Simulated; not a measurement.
Antifluorite Na2S was calculated with G0W0@PBEsol+SOC (plane waves, hard PAW, contour deformation, complete-basis limit, spin–orbit shift from PBEsol).

Numerical settings: largest k mesh 6×6×6 (not extrapolated in the mesh).

Cell (measured lattice):

Na2S is taken in the cubic space group Fm-3m (No. 225), the anti-fluorite structure, Pearson symbol cF12. Conventional cell: a = b = c = 6.547 Å, α = β = γ = 90.00°. Na on 8c sees 4 S at 2.835 Å (tetrahedral). S on 4a is coordinated by 8 Na at 2.835 Å (cubic). (Neighbours: up to the widest gap in distance over summed covalent radii, below 1.35, at either atom; cation-cation and far metal-metal contacts left out.)
(The calculation used a cell of 3 atoms; values per cell refer to that cell.)

Q: What does this level give for the band gap?

A: 
band gap: 4.13 eV

Note: spin–orbit coupling enters as the shift of the gap found with a semilocal functional; cell and atoms aren't relaxed at this level.

The computed numbers hold no vibrational or temperature effects.

The program is a code for electronic structure.
